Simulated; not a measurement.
**EuO: thickness series**

Take EuO in the rock salt structure (space group Fm-3m, No. 225; a = 5.062 Å; ferromagnetic) as the base. Axes: x, y, z lie along the cube axes.

Free-standing slabs (2 atom(s) a layer) normal to the z axis with 15 Å of vacuum; in-plane cell held at bulk.

Calculations: plane-wave PAW DFT at the PBE level (unnamed code 420 eV), no spin-orbit coupling.

Notes on the quantities. excess energy per area of both faces: slab less bulk energy over the cell's area: twice a surface energy; uncertain by up to 0.2 J/m²; layer's space group: with vacuum.

```json
[
 {"variant": "base", "excess energy per area of both faces": "–", "layer's space group": "–", "thickness between the outermost nuclei": "–", "largest site moment": "6.58 μB", "shortest interatomic distance": "2.531 Å"},
 {"variant": "1 layer", "excess energy per area of both faces": "–", "layer's space group": "P4/mmm (No. 123)", "thickness between the outermost nuclei": "–", "largest site moment": "6.61 μB", "shortest interatomic distance": "2.531 Å"},
 {"variant": "2 layers", "excess energy per area of both faces": "0.97 J/m²", "layer's space group": "P4/nmm (No. 129)", "thickness between the outermost nuclei": "2.56 Å", "largest site moment": "___", "shortest interatomic distance": "2.352 Å"},
 {"variant": "3 layers", "excess energy per area of both faces": "___", "layer's space group": "P4/mmm (No. 123)", "thickness between the outermost nuclei": "5.08 Å", "largest site moment": "6.63 μB", "shortest interatomic distance": "2.429 Å"},
 {"variant": "4 layers", "excess energy per area of both faces": "1.1 J/m²", "layer's space group": "P4/nmm (No. 129)", "thickness between the outermost nuclei": "7.59 Å", "largest site moment": "6.57 μB", "shortest interatomic distance": "2.416 Å"},
 {"variant": "5 layers", "excess energy per area of both faces": "1.1 J/m²", "layer's space group": "P4/mmm (No. 123)", "thickness between the outermost nuclei": "10.11 Å", "largest site moment": "6.61 μB", "shortest interatomic distance": "2.428 Å"},
 {"variant": "6 layers", "excess energy per area of both faces": "1.1 J/m²", "layer's space group": "P4/nmm (No. 129)", "thickness between the outermost nuclei": "12.64 Å", "largest site moment": "6.58 μB", "shortest interatomic distance": "2.431 Å"},
 {"variant": "7 layers", "excess energy per area of both faces": "1.1 J/m²", "layer's space group": "P4/mmm (No. 123)", "thickness between the outermost nuclei": "15.17 Å", "largest site moment": "6.59 μB", "shortest interatomic distance": "___"}
]
```

Task: What belongs in the blanks?

Result: 
- 2 layers, largest site moment: 6.51 μB
- 3 layers, excess energy per area of both faces: 1.2 J/m²
- 7 layers, shortest interatomic distance: 2.433 Å

Only ferromagnetic order, that of real bulk EuO, was run; other orders were not tried for the slabs. The state of the 4f shell was not checked for lower solutions. Slab and bulk use different k-meshes, which limits the precision of the excess energy. Whether these cells are dynamically stable was not tested. No Hubbard U is applied, and bulk EuO comes out as a metal here, whereas the real material is a ferromagnetic semiconductor.
